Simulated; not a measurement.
Mg2Sn: uniaxial strain ε_zz = −3.00 %

Start from Mg$_{2}$Sn (space group Fm-3m, No. 225; a = 6.818 Å; relaxed with 0.1 eV smearing). Axes: x, y, z lie along the cube axes.

Perturbation: the cell is compressed by 3.00 % along z with no lateral relaxation; the atoms relax in the strained cell.

Level of theory: plane-wave PAW DFT at the PBE level (unnamed code 420 eV), no spin-orbit coupling. Settings: 15×15×15 k-points, 0.1 eV Fermi–Dirac smearing.

The volume per atom drops by 0.792 Å³, from 26.41 Å³ to 25.61 Å³ and the space group becomes I4/mmm (No. 139) (base: Fm-3m (No. 225)). The shortest interatomic distance decreases by 0.029 Å, from 2.952 Å to 2.923 Å and the energy rises by 5.4 meV/atom. The pressure (mean of the normal stresses, compression positive) goes from zero to 1.3 GPa and the band gap stays zero. The stress (xx, yy, zz, yz, xz, xy; compression positive) amounts to (0.9, 0.9, 2.2, 0.0, 0.0, 0.0) GPa.

Final structure:

```
Mg2Sn
1.0
    0.00000     3.40879     3.30653
    3.40879     0.00000     3.30653
    3.40879     3.40879     0.00000
Mg Sn
2 1
Direct
  0.25000   0.25000   0.25000
  0.75000   0.75000   0.75000
  0.00000   0.00000   0.00000
```

Whether these cells are dynamically stable was not tested.
